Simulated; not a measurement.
Cell and atoms of molten Ge24Sb12Te30N3: The frame is taken from the liquid, at a set temperature of 1100 K (mean kinetic temperature of the stretch 1124 K), run with the CHGNet potential and a short-range wall. N atoms were pushed apart under 1.9 Å during the dynamics, to hinder bonds among them. The volume is set by the preparation, not predicted. It is a model cell: composition and starting density were chosen by hand, and all elements were melted together. Levels lie close to the Fermi energy in this frame, and no moments were tried. The stretch lasted under a few ps.

```
CELL_PARAMETERS angstrom
     12.79882     0.00000     0.00000
      0.00000    12.79882     0.00000
      0.00000     0.00000    12.79882
ATOMIC_POSITIONS crystal
  Ge 0.50914 0.46196 0.99824
  Ge 0.91845 0.52784 0.21199
  Ge 0.35361 0.73289 0.06160
  Ge 0.71225 0.05415 0.68986
  Ge 0.59350 0.73998 0.64210
  Ge 0.93301 0.40450 0.65423
  Ge 0.09549 0.07305 0.62860
  Ge 0.82375 0.30494 0.27844
  Ge 0.08127 0.54231 0.85826
  Ge 0.90002 0.07117 0.17353
  Ge 0.11884 0.33587 0.48419
  Ge 0.78325 0.64024 0.61836
  Ge 0.25005 0.44684 0.27396
  Ge 0.85053 0.21921 0.53640
  Ge 0.11084 0.06127 0.43521
  Ge 0.49588 0.01792 0.72061
  Ge 0.49778 0.63873 0.89533
  Ge 0.70190 0.50066 0.34715
  Ge 0.44887 0.47723 0.73537
  Ge 0.08054 0.65999 0.57683
  Ge 0.41784 0.96745 0.24153
  Ge 0.53499 0.41137 0.38586
  Ge 0.85256 0.81744 0.07999
  Ge 0.02137 0.34425 0.84252
  Sb 0.30303 0.26314 0.88951
  Sb 0.25363 0.76564 0.52581
  Sb 0.66965 0.43881 0.66072
  Sb 0.00224 0.22165 0.32648
  Sb 0.23784 0.67587 0.27951
  Sb 0.11253 0.87161 0.93230
  Sb 0.40485 0.83892 0.69306
  Sb 0.63361 0.22529 0.77469
  Sb 0.81588 0.57654 0.89483
  Sb 0.65646 0.96127 0.49354
  Sb 0.99051 0.43018 0.05024
  Sb 0.90405 0.09003 0.71353
  Te 0.13211 0.68188 0.09298
  Te 0.75143 0.20281 0.10355
  Te 0.74799 0.77027 0.45800
  Te 0.13090 0.89559 0.30186
  Te 0.66724 0.27094 0.49652
  Te 0.74271 0.35216 0.95270
  Te 0.71769 0.64136 0.08885
  Te 0.47830 0.86254 0.39782
  Te 0.16491 0.41612 0.70168
  Te 0.36541 0.94975 0.99617
  Te 0.83073 0.02874 0.37533
  Te 0.53851 0.85718 0.10219
  Te 0.18405 0.12942 0.24628
  Te 0.94596 0.81429 0.25952
  Te 0.64349 0.76814 0.82624
  Te 0.33312 0.29754 0.41111
  Te 0.44648 0.59214 0.27200
  Te 0.28233 0.99494 0.53609
  Te 0.92723 0.71827 0.78494
  Te 0.29094 0.44103 0.04488
  Te 0.40409 0.54294 0.48219
  Te 0.01728 0.52081 0.42701
  Te 0.22317 0.03420 0.83547
  Te 0.89789 0.98457 0.97577
  Te 0.51039 0.18971 0.94002
  Te 0.43846 0.29155 0.14720
  Te 0.43869 0.23624 0.68490
  Te 0.27991 0.66919 0.84841
  Te 0.05072 0.21740 0.02219
  Te 0.99541 0.88553 0.62058
  N  0.54039 0.51399 0.86055
  N  0.93740 0.28386 0.74508
  N  0.81386 0.44918 0.27172
```

The numbers are results of PBE-D3(BJ), scalar-relativistic without spin-orbit coupling, PAW (unnamed code default set, large-core Te) (plane waves to 420 eV), not measurements. Sampling: one k-point at (1/4, 1/4, 1/4); Fermi-Dirac width 0.1 eV; no spin polarisation, though the count of electrons is odd. One k-point is coarse where levels lie close to the Fermi energy, as here: forces can move by some tenths of an eV/Å on a denser mesh.

Problem. What static pressure (without the ions' kinetic part) does the frame have on this sampling and cutoff?

Solution. 1.66 GPa

Problem. Predict the force on each atom.

Solution. 
| atom | Fx | Fy | Fz |
|---|---|---|---|
| Ge1 | 1.02 | -0.28 | 1.20 |
| Ge2 | 0.29 | 1.55 | 0.47 |
| Ge3 | -0.01 | 0.10 | -0.49 |
| Ge4 | -1.33 | -0.87 | -0.26 |
| Ge5 | -0.90 | -0.76 | -1.49 |
| Ge6 | -0.73 | -0.65 | -0.10 |
| Ge7 | 0.92 | -0.04 | 0.66 |
| Ge8 | -1.08 | -0.47 | 0.25 |
| Ge9 | -0.07 | 0.76 | 0.29 |
| Ge10 | 0.86 | 0.13 | -0.25 |
| Ge11 | -0.06 | -0.08 | 0.06 |
| Ge12 | 0.27 | -0.53 | -0.11 |
| Ge13 | -0.07 | 0.11 | -0.18 |
| Ge14 | 1.88 | -0.77 | -0.14 |
| Ge15 | -0.56 | -0.10 | -0.52 |
| Ge16 | 0.44 | 0.73 | 0.40 |
| Ge17 | -1.13 | 3.37 | 1.23 |
| Ge18 | 0.48 | 1.24 | 0.26 |
| Ge19 | 0.65 | -0.13 | -0.07 |
| Ge20 | -0.43 | -0.08 | 0.62 |
| Ge21 | -0.28 | 0.60 | -0.73 |
| Ge22 | -0.77 | -0.91 | -0.62 |
| Ge23 | -0.34 | -0.86 | -0.17 |
| Ge24 | -0.01 | -1.25 | 0.69 |
| Sb25 | 0.05 | -0.20 | -0.49 |
| Sb26 | 0.79 | -0.04 | -0.39 |
| Sb27 | -0.09 | -0.15 | 0.16 |
| Sb28 | 0.49 | 0.34 | 0.30 |
| Sb29 | -0.22 | 0.33 | 0.94 |
| Sb30 | -0.40 | -0.10 | -0.03 |
| Sb31 | -0.73 | -1.09 | 0.15 |
| Sb32 | 1.79 | 1.33 | -0.75 |
| Sb33 | -0.73 | -1.02 | 0.59 |
| Sb34 | -0.49 | 0.87 | 0.43 |
| Sb35 | 0.42 | -0.11 | -0.63 |
| Sb36 | 0.76 | 1.08 | 0.92 |
| Te37 | -0.74 | -0.38 | -0.61 |
| Te38 | -0.89 | -0.31 | 0.69 |
| Te39 | 0.86 | -0.88 | -0.62 |
| Te40 | 1.27 | 0.23 | 0.00 |
| Te41 | -1.52 | 0.37 | -0.22 |
| Te42 | 0.41 | 0.60 | -0.32 |
| Te43 | -0.10 | -0.01 | 0.15 |
| Te44 | -0.27 | -0.88 | 0.45 |
| Te45 | 1.06 | 0.40 | -0.56 |
| Te46 | -0.25 | -0.50 | 0.19 |
| Te47 | 0.15 | 0.71 | 0.54 |
| Te48 | 0.76 | 0.19 | 0.52 |
| Te49 | 1.14 | 0.30 | -0.48 |
| Te50 | -1.45 | -0.69 | 0.47 |
| Te51 | 0.86 | 0.88 | 1.71 |
| Te52 | -0.37 | -0.25 | -0.22 |
| Te53 | 0.81 | -0.24 | -0.65 |
| Te54 | 0.66 | 0.24 | -0.08 |
| Te55 | 1.10 | 0.77 | -0.28 |
| Te56 | -0.08 | -0.08 | -0.02 |
| Te57 | -0.07 | 0.99 | 1.24 |
| Te58 | 0.33 | 0.02 | -0.29 |
| Te59 | -0.40 | 0.42 | -0.81 |
| Te60 | 0.47 | 0.16 | -0.97 |
| Te61 | -1.15 | -0.60 | 2.00 |
| Te62 | -0.24 | -0.27 | 0.28 |
| Te63 | -1.36 | 0.10 | -1.05 |
| Te64 | 0.27 | 0.09 | -0.37 |
| Te65 | 0.13 | -0.13 | -0.23 |
| Te66 | -0.02 | 0.29 | -0.49 |
| N67 | -0.15 | -3.02 | -2.09 |
| N68 | -0.79 | -0.18 | -0.40 |
| N69 | -1.14 | -0.35 | 0.32 |
(forces in eV/Å)
